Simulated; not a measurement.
Consider a periodic stack without vacuum, rock-salt PbS (0 0 1) on zinc-blende InAs (0 0 1) (film strained to the substrate, started from cuts of the bulks and a machine-learned relaxation; slabs As5In6 and Pb4S4, which can lie off the formulas): substrate slab As5In6, film Pb4S4, surface cells [[1, 0], [1, 1]] and [[1, 0], [1, 1]], film strained by +2.9 and +2.9 %, outermost planes In/In and PbS/PbS as cut, which need not be the usual terminations and can put a slab off its formula. Its start:

```
CELL_PARAMETERS angstrom
      4.37394     0.00000     0.00000
      0.00000     4.37394     0.00000
      0.00000     0.00000    29.54556
ATOMIC_POSITIONS crystal
  As 0.00000 0.50000 0.09611
  As 0.00000 0.50000 0.30547
  As 0.50000 0.00000 0.20079
  As 0.00000 0.50000 0.51532
  As 0.50000 0.00000 0.41017
  In 0.00000 0.00000 0.14955
  In 0.50000 0.50000 0.04558
  In 0.00000 0.00000 0.35760
  In 0.50000 0.50000 0.25330
  In 0.00000 0.00000 0.56597
  In 0.50000 0.50000 0.46139
  Pb 0.50000 0.00000 0.75450
  Pb 0.00000 0.50000 0.66291
  Pb 0.50000 0.00000 0.94828
  Pb 0.00000 0.50000 0.85668
  S  0.00000 0.50000 0.75448
  S  0.50000 0.00000 0.65559
  S  0.00000 0.50000 0.95368
  S  0.50000 0.00000 0.85639
```

The start was prepared with a machine-learned potential, and the relaxation kept the start's symmetry (Pmm2), so atoms moved only along the interface normal and the result need not be a true minimum, with the in-plane cell held and forces under 0.04 eV/Å; the film can end far from its bulk form.

These are PBE (plane waves to 420 eV, PAW) values and carry that method's errors. Spin–orbit coupling is left out. Its k-point mesh 5×5×1, Fermi–Dirac width 0.05 eV.

### Question
Predict the relaxed interface.

### Answer
```
Property                                                                                           Result
--------------------------------------------------------------------------------  -----------------------
interface area                                                                                    19.1 Å²
period                                                                                            29.74 Å
heights between the nearest atoms of the two slabs at the two interfaces                  1.65 and 2.61 Å
In–Pb contacts across the interfaces within 1.22 times the sum of covalent radii           4, mean 3.37 Å
In–S contacts across the interfaces within 1.22 times the sum of covalent radii            2, mean 2.74 Å
spin-polarised check at this geometry                                             falls back to no moment
slope of the mean potential energy in the substrate                                        -5.3 MV/cm × e
```
